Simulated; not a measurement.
Results of LDA+SOC (PAW) for ZrAl3 (I4/mmm, No. 139).

Output (set-up and result lines):

```
Crystal: 8 atoms, lattice volume = 138.216 Å³
Basis set: ecut = 520 eV, 3697 PW (Γ), FFT grids on a1+a3, a2+a3, a3, exchange–correlation on 60×60×144 points (8 copies of the dense FFT grid, shifted against one another)
Bands: 58, of which v1, the nominal top of the filled ones, is band 42 counted from 1 (41 counted from 0)
Symmetry: 16 space group operations + 16 with time reversal
k-points: 641 of 8000
Initial density: superposition of atomic densities (chi_scale 0.1, normalization cell, long waves kept (reshape's long-wave potential 0.01 eV rms))
Functional: x = slater, c = lda
spin=Noncollinear: Kerker preconditioning applied to the charge; magnetization (m_x, m_y, m_z) channels mix plain (no charge-response kernel on spin).
SCF 1 converged in 10 iterations: F = -11237.909184 eV  dr2 = 6.01e-10
SCF converged after 10 iterations
Free energy (F): -11237.909184 eV
Internal energy: -11237.891897 eV  (E = F + TS)
E sigma→0 (E₀):  -11237.900541 eV
Fermi energy:    10.141385 eV
--- Stress (GPa, compression-positive) ---
       -3.859686       0.000000       0.000000
        0.000000      -3.859686      -0.000000
        0.000000      -0.000000      -3.924671
  P = ⅓ Tr σ = -3.8813 GPa (-38.813 kbar)
```

### Question
Write an input file that could have produced this run (the log leaves some choices open).

### Answer
One answer among several that fit: 
Input:
```yaml
crystal:
  lattice:
    - [-1.99965, 1.99965, 8.6415]
    - [1.99965, -1.99965, 8.6415]
    - [1.99965, 1.99965, -8.6415]
  atoms:
    - { symbol: Zr, position: [0.11886, 0.11886, 0.0] }
    - { symbol: Zr, position: [0.88114, 0.88114, 0.0] }
    - { symbol: Al, position: [0.5, 0.0, 0.5] }
    - { symbol: Al, position: [0.0, 0.5, 0.5] }
    - { symbol: Al, position: [0.75, 0.25, 0.5] }
    - { symbol: Al, position: [0.25, 0.75, 0.5] }
    - { symbol: Al, position: [0.37498, 0.37498, 0.0] }
    - { symbol: Al, position: [0.62502, 0.62502, 0.0] }
basis:
  ecutwfc: 520
  ecutrho_ratio: 4
  xc_grid: 2
kpoints:
  mp_grid: { grid: [20, 20, 20] }
hamiltonian:
  xc: lda
  dispersion: none
  pseudopotentials: { kind: paw }
scf:
  occupations: { method: fermi_dirac, width: 0.05 }
  convergence: { dr2_threshold: 0.0000000008 }
output:
  forces: true
  stress: true
  eigenvalues: true
magnetization:
  noncollinear: true
  spin_orbit: true
```

The PAW data were made under PBE.

Note: cell and atoms aren't relaxed at this level (pressure -3.9 GPa).
